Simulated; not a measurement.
Al on the Si site + 1 H in 4H silicon carbide. All values below come from PBE, PAW (plane waves to 420 eV).

Input file:

Input:
```yaml
crystal:
  lattice:
    - [9.28226442, 0.0, 0.0]
    - [0.0, 10.71823572, 0.0]
    - [0.0, 0.0, 10.12928346]
  atoms:
    - { symbol: Al, position: [0.0191217631, 0.0175114703, 0.512788584] }
    - { symbol: Si, position: [0.0002803249, 0.00001099, 1.0016813671] }
    - { symbol: Si, position: [0.0001750166, 0.168377073, 0.2511673594] }
    - { symbol: Si, position: [0.0009192961, 0.3334711514, 0.7512743681] }
    - { symbol: Si, position: [0.1683014933, 0.0838499433, 0.7549331566] }
    - { symbol: Si, position: [0.1684768528, 0.2537703659, 0.500387238] }
    - { symbol: Si, position: [0.1678000818, 0.2506448011, 1.0017848199] }
    - { symbol: Si, position: [0.1672806008, 0.41709673, 0.2512346175] }
    - { symbol: C, position: [-0.0008599257, -0.000266545, 0.1901878966] }
    - { symbol: C, position: [0.000883796, 0.0006965508, 0.7011394918] }
    - { symbol: C, position: [0.0009547987, 0.1796649603, 0.4352889309] }
    - { symbol: C, position: [0.0006843336, 0.3332185253, 0.9393054647] }
    - { symbol: C, position: [0.1683192496, 0.0840045456, 0.9420734933] }
    - { symbol: C, position: [0.1675752552, 0.2505592492, 0.1883413308] }
    - { symbol: C, position: [0.167681733, 0.2501806403, 0.6887096107] }
    - { symbol: C, position: [0.1687548851, 0.4196343578, 0.4391414029] }
    - { symbol: Si, position: [0.000609328, 0.5005296153, 0.5009207116] }
    - { symbol: Si, position: [0.0004853505, 0.4997253719, 1.0009764497] }
    - { symbol: Si, position: [-0.0001218647, 0.6664818227, 0.2505296582] }
    - { symbol: Si, position: [0.0005185914, 0.8335932189, 0.7524019479] }
    - { symbol: Si, position: [0.1672419136, 0.5835061806, 0.751124274] }
    - { symbol: Si, position: [0.1680454347, 0.7503832081, 0.5012845836] }
    - { symbol: Si, position: [0.1667765119, 0.7496272919, 1.0014842521] }
    - { symbol: Si, position: [0.167986973, 0.9163846608, 0.2517604497] }
    - { symbol: C, position: [0.0001586529, 0.4999190295, 0.1885058343] }
    - { symbol: C, position: [0.0006876068, 0.5001160787, 0.6883285526] }
    - { symbol: C, position: [-0.0006579615, 0.6672962427, 0.4390635412] }
    - { symbol: C, position: [-0.0000753497, 0.8323109562, 0.9404896609] }
    - { symbol: C, position: [0.1670816394, 0.583160663, 0.9391058901] }
    - { symbol: C, position: [0.166703511, 0.7496958652, 0.1885623035] }
    - { symbol: C, position: [0.1669452645, 0.7501557751, 0.6888292418] }
    - { symbol: C, position: [0.1752144933, 0.9137222573, 0.4372122806] }
    - { symbol: Si, position: [0.3367723715, -0.0005888661, 0.5007843559] }
    - { symbol: Si, position: [0.3343620388, 0.0000995395, 1.0018218181] }
    - { symbol: Si, position: [0.3336621298, 0.166672702, 0.251136384] }
    - { symbol: Si, position: [0.3342860307, 0.3335163865, 0.7510833866] }
    - { symbol: Si, position: [0.5009802968, 0.083386809, 0.7507454422] }
    - { symbol: Si, position: [0.5008124964, 0.2492026164, 0.5009385825] }
    - { symbol: Si, position: [0.5005159814, 0.2500122528, 1.0008312739] }
    - { symbol: Si, position: [0.5000338831, 0.4161886568, 0.2509024806] }
    - { symbol: C, position: [0.3340101424, 0.0000818906, 0.1886571624] }
    - { symbol: C, position: [0.3343185794, 0.0001494477, 0.6888236104] }
    - { symbol: C, position: [0.3340707005, 0.1666200335, 0.4391678442] }
    - { symbol: C, position: [0.3342176869, 0.3336311555, 0.938979132] }
    - { symbol: C, position: [0.5002929868, 0.0835243932, 0.9383754419] }
    - { symbol: C, position: [0.500400472, 0.2497364653, 0.1883353792] }
    - { symbol: C, position: [0.5009367303, 0.2498682024, 0.6882570544] }
    - { symbol: C, position: [0.4999117565, 0.4151431036, 0.4388862799] }
    - { symbol: Si, position: [0.3349356084, 0.5007580205, 0.5012113411] }
    - { symbol: Si, position: [0.3338498255, 0.5001423074, 1.0009974034] }
    - { symbol: Si, position: [0.3333093183, 0.6666422775, 0.2514539737] }
    - { symbol: Si, position: [0.3335660734, 0.8335480233, 0.7514286258] }
    - { symbol: Si, position: [0.5003899453, 0.5835386899, 0.7513207993] }
    - { symbol: Si, position: [0.4998330682, 0.7502570719, 0.5012855074] }
    - { symbol: Si, position: [0.5000508749, 0.75022509, 1.0010697447] }
    - { symbol: Si, position: [0.5001683838, 0.9167346358, 0.2514408416] }
    - { symbol: C, position: [0.333805316, 0.5001338231, 0.1883651938] }
    - { symbol: C, position: [0.3341179433, 0.5002090528, 0.6885943148] }
    - { symbol: C, position: [0.3342114226, 0.6664965561, 0.4393641997] }
    - { symbol: C, position: [0.3333582665, 0.8334811685, 0.9394606852] }
    - { symbol: C, position: [0.5003783893, 0.583660862, 0.9391870372] }
    - { symbol: C, position: [0.4998266198, 0.750142327, 0.1886326692] }
    - { symbol: C, position: [0.5002792396, 0.7502334961, 0.6885924305] }
    - { symbol: C, position: [0.5058004317, 0.9173124798, 0.4396765253] }
    - { symbol: Si, position: [0.6707177944, 0.0019395957, 0.5026077421] }
    - { symbol: Si, position: [0.6662258583, 0.0005215606, 1.0001233241] }
    - { symbol: Si, position: [0.6674114499, 0.1669530437, 0.2506308471] }
    - { symbol: Si, position: [0.6673305382, 0.3332723871, 0.7511502462] }
    - { symbol: Si, position: [0.8348757973, 0.0842429723, 0.7540262324] }
    - { symbol: Si, position: [0.8346639788, 0.2530843196, 0.5008153137] }
    - { symbol: Si, position: [0.8334364187, 0.2505982168, 1.0015043839] }
    - { symbol: Si, position: [0.8332676874, 0.4170061208, 0.2513671631] }
    - { symbol: C, position: [0.6648601699, 0.0005324991, 0.1867848055] }
    - { symbol: C, position: [0.6692575982, 0.0001896813, 0.6889037964] }
    - { symbol: C, position: [0.6692665134, 0.1668986189, 0.4388816638] }
    - { symbol: C, position: [0.6668721911, 0.3333913228, 0.9388801797] }
    - { symbol: C, position: [0.8328359943, 0.0841897944, 0.9413511786] }
    - { symbol: C, position: [0.8332481558, 0.2507339375, 0.1881495803] }
    - { symbol: C, position: [0.8341999823, 0.2504299775, 0.6887361662] }
    - { symbol: C, position: [0.8324331462, 0.4191243128, 0.4393052649] }
    - { symbol: Si, position: [0.6650287829, 0.4985150337, 0.5011944149] }
    - { symbol: Si, position: [0.6667105721, 0.4997265701, 1.0007219975] }
    - { symbol: Si, position: [0.6655816734, 0.665486635, 0.2504229073] }
    - { symbol: Si, position: [0.6669381964, 0.8332630055, 0.7511590808] }
    - { symbol: Si, position: [0.8336468212, 0.5825188291, 0.7510311035] }
    - { symbol: Si, position: [0.8277166101, 0.7416418497, 0.5019608403] }
    - { symbol: Si, position: [0.8332763534, 0.7486753314, 0.9998331817] }
    - { symbol: Si, position: [0.829170664, 0.9147434364, 0.2432431141] }
    - { symbol: C, position: [0.6664530765, 0.4994821589, 0.1880023043] }
    - { symbol: C, position: [0.6666088193, 0.499810968, 0.6884810559] }
    - { symbol: C, position: [0.6628408194, 0.6633124796, 0.4385828785] }
    - { symbol: C, position: [0.6668729586, 0.8334371454, 0.9388842256] }
    - { symbol: C, position: [0.8335478692, 0.5824036209, 0.9384439597] }
    - { symbol: C, position: [0.8322508732, 0.7479219446, 0.1862956032] }
    - { symbol: C, position: [0.8332229848, 0.749570555, 0.6884197413] }
    - { symbol: C, position: [0.8266341543, 0.9061913121, 0.4312988238] }
    - { symbol: H, position: [-0.0541235858, -0.1059825223, 0.4292148894] }
  host:
    repeats: [3, 2, 1]
    atoms:
      - { symbol: Si, position: [0.0, 0.0, 0.4998514] }
      - { symbol: Si, position: [0.0, 0.0, 0.9998514] }
      - { symbol: Si, position: [0.0, 0.3333333, 0.2499071] }
      - { symbol: Si, position: [0.0, 0.6666667, 0.7499071] }
      - { symbol: Si, position: [0.5, 0.1666667, 0.7499071] }
      - { symbol: Si, position: [0.5, 0.5, 0.4998514] }
      - { symbol: Si, position: [0.5, 0.5, 0.9998514] }
      - { symbol: Si, position: [0.5, 0.8333333, 0.2499071] }
      - { symbol: C, position: [0.0, 0.0, 0.1872999] }
      - { symbol: C, position: [0.0, 0.0, 0.6872999] }
      - { symbol: C, position: [0.0, 0.3333333, 0.4379417] }
      - { symbol: C, position: [0.0, 0.6666667, 0.9379417] }
      - { symbol: C, position: [0.5, 0.1666667, 0.9379417] }
      - { symbol: C, position: [0.5, 0.5, 0.1872999] }
      - { symbol: C, position: [0.5, 0.5, 0.6872999] }
      - { symbol: C, position: [0.5, 0.8333333, 0.4379417] }
basis:
  ecutwfc: 420
  ecutrho_ratio: 4
  xc_grid: 2
kpoints:
  mp_grid: { grid: [2, 2, 2], shift: [0.5, 0.5, 0.5] }
hamiltonian:
  xc: pbe
  dispersion: none
  pseudopotentials: { kind: paw }
scf:
  n_extra_bands: 15
  occupations: { method: fermi_dirac, width: 0.01 }
checkpoint:
  read: qp0m0.run
  write: qp0m0.mesh.run
  write_every: 1000
  write_wavefunctions: false
output:
  forces: true
  eigenvalues: true
  eigenstates:
    kpoints:
      - [0.0, 0.0, 0.0]
    e_range: [-3.2, 3.2]
    localisation: true
```

Log, shortened and rounded:

```
WARN dft: RAYON_NUM_THREADS=4 ignored (pool sized by the plan → 4); use --threads N
Pseudopotentials: kind: paw
Pseudopotential: Al, paw, valence charge 3
Pseudopotential: Si, paw, valence charge 4
Pseudopotential: C, paw, valence charge 4
Pseudopotential: H, paw, valence charge 1
Functional definition: PBE
Crystal: 97 atoms, lattice volume = 1007.757 Å³
Basis set: ecut = 420 eV, 19673 PW (Γ), exchange–correlation on 128×144×144 points (8 copies of the dense FFT grid, shifted against one another)
Bands: 207, of which v1, the nominal top of the filled ones, is band 192 counted from 1 (191 counted from 0)
Symmetry: 1 space group operations
Space group: P1 (ITA 1), of the structure as read, at distance tolerance 1.0e-4 Å
k-points: 4 of 8 (time reversal used)
Initial density: read from a saved state, or passed on in memory by an earlier SCF of this step, an earlier step, the calling program or the single point that …
Stability of the state it starts from, as read at its close in the unpolarized treatment …
Initial wavefunctions: pseudopotential atomic-orbital guess
Eigensolver: davidson
Functional: x = pbe(κ = 0.804, μ = 0.219515), c = pbe(β = 0.066725)
iter 1 solved again at ethr=3.83e-8 eV; its pass at ethr=3.10e-3 eV (dr2=1.47e-4 eV) is discarded
SCF iter   1: F=—  HF=-42499.603112 eV  |F-HF|=—  |Δ(HF+E_count)|=         —  Δρ=1.72e-6  dr2=2.08e-8  ethr=3.83e-8  ⟨swp⟩=4.0  Hψ=7249  notcnv=0
all-band conjugate gradients solve this SCF's bands
preconditioner: auto → Resta (q_TF=auto, 2.323 Å⁻¹)
SCF iter   2: F=—  HF=-42499.603648 eV  |F-HF|=—  |Δ(HF+E_count)|=   5.36e-4  Δρ=1.05e-6  dr2=9.43e-9  ethr=5.42e-12  ⟨swp⟩=8.0  Hψ=4216  notcnv=0
SCF iter   3: F=-42499.603648 eV  HF=-42499.603648 eV  |F-HF|=1.31e-9  |Δ(HF+E_count)|=   1.76e-9  Δρ=4.48e-7  dr2=2.13e-9  ethr=2.45e-12  ⟨swp⟩=1.0  Hψ=2440  notcnv=0
SCF 1 converged in 3 iterations: F = -42499.603648 eV  dr2 = 2.13e-9
NSCF: frozen V_eff on 1 k-points
SCF converged after 3 iterations
Stability not checked: this state was not tested for a lower state beside it, because too few of the mixer's solves of this state at the end of the SCF gave a …
Free energy (F): -42499.603648 eV
Harris-Foulkes:  -42499.603648 eV  (|F-HF|=1.31e-9)
Internal energy: -42499.603648 eV  (E = F + TS)
E sigma→0 (E₀):  -42499.603648 eV
Fermi energy:    10.604916 eV
--- Per-component energies (eV) ---
  E_band       = 1317.670350
  E_kinetic    = 6484.416389
  E_local      = -5105.293513  (includes V_loc(G=0)·N_el)
  E_nonlocal   = 2469.416125
  E_hartree    = 1571.741040
  E_xc         = -5049.380583
  E_vxc        = -5232.710110  (∫ρ·V_xc dr)
  E_paw        = -29333.123618  (= ΣΔE_a)
  E_vpaw       = -441.637862  (= ΣTr[D̂ρ^β])
  E_aug_tail   = -0.000738  (compensation charges beyond the density's cutoff)
  E_ewald      = -13537.378751
  E_smearing   = -0.000000  (= −TS)
  E_closure    = -0.000000  (closes the sum)
  Σ components = -42499.603648   (vs F -42499.603648, Δ=0.00e0)
  [band-id]    e_kinetic+e_local+e_nonlocal+2·e_hartree+e_vxc+e_vpaw+e_augmentation_tail = 1317.672372   (vs E_band 1317.670350, Δ=2.02e-3)
--- Forces (eV/Å), atoms counted from 1 ---
  atom   1  Al     0.00048261    -0.00033029     0.00211376
  atom   2  Si     0.00704742     0.00362579    -0.00553952
  atom   3  Si    -0.00009961     0.00063021    -0.00386917
  atom   4  Si     0.00083803     0.00424261     0.00487243
  atom   5  Si    -0.00212142     0.00308914     0.00622385
  atom   6  Si    -0.00443440     0.00292954     0.00394235
  atom   7  Si     0.00029760    -0.00529702     0.00001681
  atom   8  Si     0.00058670    -0.00465002     0.00360244
  atom   9  C     -0.00370195     0.00018398     0.00162150
  atom  10  C     -0.00196753     0.00417259    -0.00364343
  atom  11  C     -0.00244893     0.00204434     0.00444107
  atom  12  C     -0.00164962     0.00091798    -0.00143225
  atom  13  C     -0.00020156    -0.00241557    -0.00000857
  atom  14  C      0.00008542     0.00227822     0.00191579
  atom  15  C      0.00155645     0.00006849    -0.00227452
  atom  16  C      0.00007325     0.00100661     0.00081931
  atom  17  Si     0.00589635    -0.00305002     0.00057175
  atom  18  Si     0.00098661    -0.00146582    -0.00194839
  atom  19  Si    -0.00041820    -0.00051058     0.00059246
  atom  20  Si     0.00289729     0.00055579     0.00812185
  atom  21  Si    -0.00123841    -0.00083129     0.00231622
  atom  22  Si     0.00336954    -0.00634026     0.00141687
  atom  23  Si    -0.00302747    -0.00081544    -0.00096904
  atom  24  Si     0.00650145     0.00086578    -0.00800307
  atom  25  C     -0.00116205     0.00003090     0.00158818
  atom  26  C     -0.00138736     0.00030469    -0.00086494
  atom  27  C     -0.00625949     0.00532644     0.00028548
  atom  28  C     -0.00179089    -0.00058211    -0.00529027
  atom  29  C      0.00093308     0.00050909    -0.00074514
  atom  30  C      0.00158701     0.00091377     0.00274193
  atom  31  C      0.00138731     0.00166482    -0.00212036
  atom  32  C     -0.00403418     0.00656224     0.00522978
  atom  33  Si     0.00408382    -0.00157390     0.00046393
  atom  34  Si    -0.00748298     0.00238887    -0.00386309
  atom  35  Si    -0.00453337     0.00079340    -0.00258377
  atom  36  Si    -0.00370275     0.00115459     0.00288407
  atom  37  Si    -0.00483026     0.00162300    -0.00187231
  atom  38  Si    -0.00185867    -0.00271950     0.00197225
  atom  39  Si    -0.00267409     0.00498572    -0.00150483
  atom  40  Si    -0.00209391     0.00218304    -0.00324672
  atom  41  C     -0.00073715    -0.00144397     0.00297550
  atom  42  C      0.00148202    -0.00168624    -0.00299876
  atom  43  C      0.00261951    -0.00191419    -0.00065713
  atom  44  C      0.00295927     0.00097065     0.00032250
  atom  45  C      0.00107388    -0.00182112    -0.00134282
  atom  46  C      0.00133272    -0.00095267     0.00115002
  atom  47  C      0.00134319    -0.00091945    -0.00096154
  atom  48  C      0.00008224    -0.00374589    -0.00026080
  atom  49  Si    -0.00777955    -0.00139391     0.00092117
  atom  50  Si     0.00000421    -0.00152267    -0.00128439
  atom  51  Si    -0.00033462    -0.00284136    -0.00334878
  atom  52  Si    -0.00369742     0.00135444     0.00197366
  atom  53  Si    -0.00057481    -0.00419798     0.00207796
  atom  54  Si     0.00007780    -0.00087067     0.00136652
  atom  55  Si    -0.00241198    -0.00182930    -0.00265455
  atom  56  Si     0.00067859    -0.00076004    -0.00436666
  atom  57  C      0.00258752     0.00127639     0.00077595
  atom  58  C      0.00280001     0.00151222    -0.00081022
  atom  59  C     -0.00080470     0.00163804     0.00056718
  atom  60  C      0.00309242     0.00025728     0.00019935
  atom  61  C      0.00171150     0.00207528     0.00007357
  atom  62  C      0.00008149     0.00002379     0.00127111
  atom  63  C      0.00065007     0.00136800    -0.00178859
  atom  64  C      0.00011803     0.00004266     0.00182975
  atom  65  Si     0.00786397    -0.00228799    -0.00492463
  atom  66  Si     0.00380556     0.00184743    -0.00035216
  atom  67  Si     0.00606479     0.00418500    -0.00197224
  atom  68  Si     0.00021747     0.00029369     0.00010712
  atom  69  Si     0.00276830     0.00072740     0.00768724
  atom  70  Si     0.00429285     0.00246509    -0.00114373
  atom  71  Si     0.00153250    -0.00011487     0.00210662
  atom  72  Si     0.00138621    -0.00312702    -0.00097001
  atom  73  C     -0.00111673    -0.00268308    -0.00142958
  atom  74  C      0.00133724    -0.00067692    -0.00275148
  atom  75  C     -0.00164057    -0.00206726     0.00085814
  atom  76  C     -0.00060080     0.00050645     0.00022769
  atom  77  C     -0.00147930    -0.00199982    -0.00282901
  atom  78  C     -0.00100588     0.00097940     0.00104128
  atom  79  C     -0.00029402     0.00009681    -0.00049221
  atom  80  C     -0.00159019    -0.00206635     0.00072276
  atom  81  Si     0.00620635     0.00258511     0.00058400
  atom  82  Si    -0.00132702     0.00099633    -0.00288353
  atom  83  Si    -0.00141403     0.00589975    -0.00274708
  atom  84  Si    -0.00016317    -0.00087381     0.00373334
  atom  85  Si     0.00008727    -0.00351677     0.00095825
  atom  86  Si     0.00417624    -0.00139418    -0.00032877
  atom  87  Si     0.00314163     0.00102836    -0.00248841
  atom  88  Si     0.00109447     0.00034384    -0.00280924
  atom  89  C     -0.00112267    -0.00187811     0.00128708
  atom  90  C      0.00013263     0.00025643     0.00111552
  atom  91  C     -0.00363097    -0.00982979     0.00273206
  atom  92  C      0.00086805    -0.00005909    -0.00224500
  atom  93  C     -0.00208837     0.00045093     0.00016391
  atom  94  C      0.00021791     0.00001375     0.00148410
  atom  95  C     -0.00091218    -0.00019733    -0.00220000
  atom  96  C     -0.01035823     0.00150251     0.00655887
  atom  97  H      0.00170689    -0.00049682    -0.00176443
  max |Σ_I F_I| component: 4.11e-5 eV/Å
--- Band table (eV) ---
  k-point 0: bands = [bands 181 to 202 of 207] ["8.3134", "8.3336", "8.4035", "8.5146", "8.5482", "8.5795", "8.6232", "8.7487", "8.8154", "8.8452", "9.0339", "9.2176", "11.9895", "12.1258", "12.2414", "12.3289", "12.4429", "12.6160", "12.8707", "12.9001", "13.0157", "13.0440"]
  k-point 1: bands = [bands 181 to 202 of 207] ["8.2907", "8.3404", "8.3974", "8.4917", "8.5539", "8.5943", "8.6311", "8.7619", "8.7988", "8.8566", "9.0298", "9.2134", "11.9977", "12.1207", "12.2436", "12.3308", "12.4325", "12.6125", "12.8686", "12.8886", "12.9731", "13.0605"]
  k-point 2: bands = [bands 181 to 202 of 207] ["8.2752", "8.3177", "8.4042", "8.4941", "8.5643", "8.5927", "8.6495", "8.7702", "8.7924", "8.8589", "9.0275", "9.2169", "11.9902", "12.1259", "12.2528", "12.3060", "12.4377", "12.6173", "12.8674", "12.8846", "12.9913", "13.0588"]
  k-point 3: bands = [bands 181 to 202 of 207] ["8.2824", "8.3334", "8.4337", "8.4782", "8.5610", "8.5885", "8.6418", "8.7575", "8.8173", "8.8585", "9.0189", "9.2189", "11.9973", "12.1200", "12.2353", "12.3056", "12.4533", "12.6277", "12.8718", "12.9160", "13.0230", "13.0371"]
```
